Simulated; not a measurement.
System: MgSe (F-43m, No. 216, 2 atoms in the cell; start mp-13031; a measured phase of this formula has another space group). Method: r²SCAN0 (plane waves, PAW).

Settings: plane-wave cutoff 520 eV, 8×8×8 k mesh, Fermi–Dirac smearing 0.01 eV, scalar-relativistic PAW data made under PBE.

Cell (relaxed with PBEsol):

```
MgSe
1.0
    0.00000     2.96854     2.96854
    2.96854     0.00000     2.96854
    2.96854     2.96854     0.00000
Mg Se
1 1
Direct
  0.00000   0.00000   0.00000
  0.75000   0.75000   0.75000
```

Predict the band gap.


- band gap: 4.69 eV (on the SCF k mesh) (direct)

Note: cell and atoms aren't relaxed at this level (pressure -0.2 GPa).

Spin–orbit coupling is not included.

Computed values are for the static lattice.

A start named mp-… is a Materials Project structure, which need not be a measured phase.
